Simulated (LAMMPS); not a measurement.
System: a slab of Pt (fcc) cut on the (111) plane, one half shifted rigidly along [1-10] and [11-2] of the cubic cell, atoms relaxed along the normal alone.

All values are model results, not measurements: classical force field (static), pair style eam, the elements' _u3.eam files (universal-3 set of Foiles, Baskes and Daw), run in LAMMPS.

```json
{
 "largest_energy_on_the_surface": "850 mJ/m²",
 "largest energy on the line along [1-10]": "458 mJ/m²",
 "intrinsic stacking-fault energy (shift of a/6<112>)": "15 mJ/m²",
 "unstable_stacking_fault_energy_on_the_way_there": "136 mJ/m²",
 "cost": "roughly 2.8 core-seconds"
}
```

Potential: the _u3.eam files of the LAMMPS distribution; the Cu file's header cites Foiles et al, Phys Rev B, 33, 7983 (1986).

```
shift along [1-10], in periods of 2.772 Å  γ (mJ/m²)
-----------------------------------------  ---------
0.000                                          0.000
0.08333                                         36.8
0.1667                                           133
0.2500                                           252
0.3333                                           360
0.4167                                           433
0.5000                                           458
0.5833                                           433
0.6667                                           360
0.7500                                           252
0.8333                                           133
0.9167                                          36.8
1.000                                          0.000
```
